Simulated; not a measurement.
**Parameter sweep on K (Pm-3n, 8 atoms in the cell)**

```
K
1.0
    8.35709     0.00000     0.00000
    0.00000     8.35709     0.00000
    0.00000     0.00000     8.35709
K
8
Direct
  0.25000   0.00000   0.50000
  0.75000   0.00000   0.50000
  0.00000   0.50000   0.25000
  0.00000   0.50000   0.75000
  0.50000   0.25000   0.00000
  0.50000   0.75000   0.00000
  0.00000   0.00000   0.00000
  0.50000   0.50000   0.50000
```

Base run A: r2SCAN, default PAW files made with PBE, self-consistent single point.

Its settings: basis.ecutwfc = 500 eV; kpoints.mp_grid.grid = 3 3 3; hamiltonian.xc = r2scan; hamiltonian.pseudopotentials = {kind: paw} (the program's default PAW files); scf.occupations.method = cold; scf.occupations.width = 0.272 eV.

The starting cell was generated: these elements placed on a structure prototype, without a prior relaxation; it need not be a known phase or ordering of this composition. The program's pressure includes its estimate of the finite-basis (Pulay) stress.

ΔF is the free energy per atom less that of run A. 

These values are no converged reference: the meshes are coarse for a metal, run A's included, and the shift along one axis in run G breaks the cubic symmetry of the mesh.

Runs B and C sample the zone with a single k-point, far too few for so small a cell. The mesh of run E has eight points, which symmetry reduces to one; the table counts the points left after symmetry.

Runs:
- B: kpoints.mp_grid.grid: 3 3 3 → 1 1 1
- C: kpoints.mp_grid.grid: 3 3 3 → 1 1 1; kpoints.mp_grid.shift: default → 0.5 0.5 0.5
- D: kpoints.mp_grid.grid: 3 3 3 → 2 2 2
- E: kpoints.mp_grid.grid: 3 3 3 → 2 2 2; kpoints.mp_grid.shift: default → 0.5 0.5 0.5; width narrowed by the program to 0.1230 eV
- F: kpoints.mp_grid.shift: default → 0.5 0.5 0.5
- G: kpoints.mp_grid.shift: default → 0 0 0.5

```
run  ΔF (meV/atom)  pressure (GPa)  k-points
---  -------------  --------------  --------
A             0.00            0.21         4
B            289.0            0.57         1
C            308.1            0.71         1
D            -16.2            0.19         4
E            -44.8            0.17         1
F              2.4            0.21         4
G             -9.0            0.19         6
```

Run C against A: The free energy rises by 308 meV/atom and the pressure goes from 0.21 to 0.71 GPa.

Run D against A: The free energy drops by 16.2 meV/atom and the pressure hardly changes (0.21 to 0.19 GPa).

Keys are those of the program.
